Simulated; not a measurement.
A structure of (CdS)4/(MgS)4 wurtzite (10-10) superlattice on MgS (MgS held in this type, which need not be the stable form) off equilibrium:

```xyz
32
Lattice="4.0545 0.0000 0.0000 0.0000 6.4928 0.0000 0.0000 0.0000 29.1994" Properties=species:S:1:pos:R:3 pbc="T T T"
Cd     0.0000     0.0000     0.0000
S      0.0000     2.4413     0.0000
Cd     2.0272     3.2464     1.2629
S      2.0272     5.6877     1.2629
Cd     2.0272     0.0000     3.7886
S      2.0272     2.4413     3.7886
Cd     0.0000     3.2464     5.0514
S      0.0000     5.6877     5.0514
Cd     0.0000     0.0000     7.5772
S      0.0000     2.4413     7.5772
Cd     2.0272     3.2464     8.8400
S      2.0272     5.6877     8.8400
Cd     2.0272     0.0000    11.3658
S      2.0272     2.4413    11.3658
Cd     0.0000     3.2464    12.6286
S      0.0000     5.6877    12.6286
Mg     0.0000     0.0000    15.0619
S      0.0000     2.4413    15.0619
Mg     2.0272     3.2464    16.2323
S      2.0272     5.6877    16.2323
Mg     2.0272     0.0000    18.5732
S      2.0272     2.4413    18.5732
Mg     0.0000     3.2464    19.7436
S      0.0000     5.6877    19.7436
Mg     0.0000     0.0000    22.0844
S      0.0000     2.4413    22.0844
Mg     2.0272     3.2464    23.2549
S      2.0272     5.6877    23.2549
Mg     2.0272     0.0000    25.5957
S      2.0272     2.4413    25.5957
Mg     0.0000     3.2464    26.7661
S      0.0000     5.6877    26.7661
```

Level of theory: PBE (plane waves to 420 eV, PAW). Spin–orbit coupling is left out. Its k-point mesh 6×4×1, Fermi–Dirac width 0.01 eV.

**Question.** What forces act on the atoms (eV/Å, in the order given), and what is the pressure?

**Answer.** 
```tsv
atom	Fx	Fy	Fz
Cd1	0.000	-0.478	-0.070
S2	0.000	0.606	-0.525
Cd3	0.000	-0.474	0.350
S4	0.000	0.514	0.491
Cd5	0.000	-0.507	-0.319
S6	0.000	0.499	-0.433
Cd7	0.000	-0.493	0.312
S8	0.000	0.497	0.425
Cd9	0.000	-0.493	-0.312
S10	0.000	0.497	-0.425
Cd11	0.000	-0.507	0.319
S12	0.000	0.499	0.433
Cd13	0.000	-0.474	-0.350
S14	0.000	0.514	-0.491
Cd15	0.000	-0.478	0.070
S16	0.000	0.606	0.525
Mg17	0.000	-0.177	-0.269
S18	0.000	0.038	0.158
Mg19	0.000	-0.182	-0.061
S20	0.000	0.153	-0.055
Mg21	0.000	-0.155	0.005
S22	0.000	0.162	0.010
Mg23	0.000	-0.165	-0.003
S24	0.000	0.163	-0.005
Mg25	0.000	-0.165	0.003
S26	0.000	0.163	0.005
Mg27	0.000	-0.155	-0.005
S28	0.000	0.162	-0.010
Mg29	0.000	-0.182	0.061
S30	0.000	0.153	0.055
Mg31	0.000	-0.177	0.269
S32	0.000	0.038	-0.158
```

Pressure: 1.63 GPa.
